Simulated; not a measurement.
**Ga2Pt: response to strain**

Take Ga₂Pt (space group Fm-3m, No. 225; a = 5.922 Å; relaxed with 0.1 eV smearing) as the base. Axes: x, y, z lie along the cube axes.

Strains are applied to the cell and any free atomic positions relax; under biaxial strain the out-of-plane vector relaxes too.

The values are results of DFT with PBEsol, PAW potentials and a 420 eV plane-wave cutoff, no spin-orbit coupling, not measurements.

Notes on the quantities. energy relative to the base: free energy F.

| case | shortest interatomic distance | energy relative to the base |
|---|---|---|
| base | 2.564 Å | 0 meV/atom |
| biaxial strain +0.69 %, plane normal [111], relaxed out of plane | 2.561 Å | +0.7 meV/atom |
| uniaxial strain ε_xx = −0.94 % | 2.556 Å | +0.7 meV/atom |
| uniaxial strain ε_xx = +0.72 % | 2.570 Å | +0.4 meV/atom |
| uniaxial strain ε_xx = +2.26 % | 2.584 Å | +4.0 meV/atom |
| uniaxial strain ε_zz = −1.99 % | (withheld) | +3.4 meV/atom |
| tensor shear ε_xz = +1.12 % | (withheld) | +0.8 meV/atom |

Q: Complete the table.

A: 
- uniaxial strain ε_zz = −1.99 %, shortest interatomic distance: 2.547 Å
- tensor shear ε_xz = +1.12 %, shortest interatomic distance: 2.559 Å

Whether these cells are dynamically stable was not tested. All final runs are without spin polarisation.
